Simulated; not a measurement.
A geometry from early in the relaxation of Cl on the 1x1 (100) surface of rock-salt TiC (cut with top plane C + Ti), one in a 2x2 cell, started at the site 'bridge C-Ti (span 2.2 Å)'.

```yaml
crystal:
  lattice:
    - [6.12783, 0.00000, 0.00000]
    - [0.00000, 6.12783, 0.00000]
    - [0.00000, 0.00000, 25.50000]
  atoms:
    - { symbol: C, position: [0.00000, 0.00000, 0.37102] }
    - { symbol: C, position: [0.00000, 0.50000, 0.37102] }
    - { symbol: C, position: [0.50000, 0.00000, 0.37102] }
    - { symbol: C, position: [0.50000, 0.50000, 0.37102] }
    - { symbol: Ti, position: [0.25000, 0.25000, 0.37574] }
    - { symbol: Ti, position: [0.25000, 0.75000, 0.37574] }
    - { symbol: Ti, position: [0.75000, 0.25000, 0.37574] }
    - { symbol: Ti, position: [0.75000, 0.75000, 0.37574] }
    - { symbol: C, position: [0.25000, 0.25000, 0.45751] }
    - { symbol: C, position: [0.25000, 0.75000, 0.45751] }
    - { symbol: C, position: [0.75000, 0.25000, 0.45751] }
    - { symbol: C, position: [0.75000, 0.75000, 0.45751] }
    - { symbol: Ti, position: [0.00000, 0.00000, 0.45820] }
    - { symbol: Ti, position: [0.00000, 0.50000, 0.45820] }
    - { symbol: Ti, position: [0.50000, 0.00000, 0.45820] }
    - { symbol: Ti, position: [0.50000, 0.50000, 0.45820] }
    - { symbol: C, position: [0.00097, 0.00097, 0.54320] }
    - { symbol: C, position: [0.00043, 0.50039, 0.54260] }
    - { symbol: C, position: [0.50039, 0.00043, 0.54260] }
    - { symbol: C, position: [0.50086, 0.50086, 0.54196] }
    - { symbol: Ti, position: [0.24832, 0.24832, 0.54148] }
    - { symbol: Ti, position: [0.24960, 0.75136, 0.54217] }
    - { symbol: Ti, position: [0.75136, 0.24960, 0.54217] }
    - { symbol: Ti, position: [0.75065, 0.75065, 0.54196] }
    - { symbol: C, position: [0.25896, 0.25896, 0.62686] }
    - { symbol: C, position: [0.25318, 0.74796, 0.62748] }
    - { symbol: C, position: [0.74796, 0.25318, 0.62748] }
    - { symbol: C, position: [0.75185, 0.75185, 0.62897] }
    - { symbol: Ti, position: [0.00015, 0.00015, 0.62906] }
    - { symbol: Ti, position: [0.00153, 0.50236, 0.62477] }
    - { symbol: Ti, position: [0.50236, 0.00153, 0.62477] }
    - { symbol: Ti, position: [0.50225, 0.50225, 0.62362] }
    - { symbol: Cl, position: [0.11614, 0.11614, 0.71551] }
```

Model: 33-atom slab, 6.6 Å thick at the start under the adsorbate (thin: gaps and levels are the slab's own), 5x5x1 mesh, Fermi-Dirac 0.1 eV, dipole correction, one frame; symmetry of the start imposed; no spin, no spin-orbit, no U, no dispersion correction.

Q: Which of the free atoms feel forces over three tenths of the largest in PBE, and what are they? Held atoms (counted from 1): 1, 2, 3, 4, 5, 6, 7, 8, 9, 10, 11, 12, 13, 14, 15, 16.

A: 

| atom | Fx (eV/Å) | Fy | Fz |
|---|---|---|---|
| C25 | 0.19 | 0.19 | -0.30 |
| Cl33 | -0.17 | -0.17 | 0.29 |
| C17 | 0.02 | 0.02 | -0.30 |
| Ti21 | -0.03 | -0.03 | 0.22 |
| C28 | 0.13 | 0.13 | 0.01 |
| Ti29 | 0.03 | 0.03 | 0.19 |
| Ti32 | -0.10 | -0.10 | -0.01 |
| C20 | 0.07 | 0.07 | -0.08 |
